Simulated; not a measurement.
The structure below was relaxed with DFT with PBEsol, PAW potentials and a 420 eV plane-wave cutoff, scalar-relativistic without spin-orbit coupling.

Space group P-3m1 (No. 164); a = b = 2.9452 Å, c = 12.2427 Å, α = β = 90.00°, γ = 120.00°

```
atom  site  symmetry       x       y       z
----  ----  --------  ------  ------  ------
Ge      1a      -3m.  0.0000  0.0000  0.0000
Ge      2d       3m.  0.6667  0.3333  0.3344
Pt      2d       3m.  0.3333  0.6667  0.1653
Mo      1b      -3m.  0.0000  0.0000  0.5000
```

**Question.** Write out a cell with all atoms.

**Answer.** 
```xyz
6
Lattice="2.9452 0.0000 0.0000 -1.4726 2.5506 0.0000 0.0000 0.0000 12.2427" Properties=species:S:1:pos:R:3 pbc="T T T"
Ge     0.0000     0.0000     0.0000
Ge     0.0000     1.7004     8.1493
Ge     1.4726     0.8502     4.0934
Pt     1.4726     0.8502    10.2194
Mo     0.0000     0.0000     6.1213
Pt     0.0000     1.7004     2.0232
```
This is the conventional cell.

These are small ordered cells, not random alloys; other orderings at the same x differ. No symmetry-breaking start was tried, so stability is untested. Run without spin polarisation: MoPt2Ge3.
